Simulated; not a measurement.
For LiAlO2 (R-3m, No. 166, 4 atoms in the cell; start mp-8001; the layered α phase, a measured one; the γ phase is tetragonal), PBEsol (PAW) gives:

```
Quantity                              Result
------------------------------  ------------
equilibrium lattice constant a       2.802 Å
c axis length                       14.185 Å
bulk modulus                         142 GPa
cohesive energy                 5.86 eV/atom
band gap                             6.38 eV
```

Task: What does r²SCAN (PAW) give for the same quantities?

Result: 
- lattice constant a: 2.796 Å (shrinks by 0.2 %)
- lattice parameter c: 14.157 Å (falls by 0.2 %)
- bulk modulus: 150 GPa (grows by 5.6 %)
- cohesive energy: 5.69 eV/atom (falls by 0.17 eV/atom)
- band gap: 7.48 eV (increases by 1.10 eV)

Changes are worked out from the printed values.

Unless a cell is named, each level is at its own relaxed cell (PBEsol 8.04, r²SCAN 7.99 Å³/atom).

Density-functional gaps are differences of (generalised) Kohn–Sham levels.

Caveats: the bulk modulus is −V dP/dV from two relaxed cells at ±2 % in volume (PBEsol, r²SCAN); the relaxation could not lower the start's symmetry, so the cell can be a saddle point above a distorted one (PBEsol, r²SCAN). The program's density-functional and Hartree–Fock values are scalar-relativistic unless marked +SOC, with PAW data made under PBE.

A start named mp-… is a Materials Project structure.
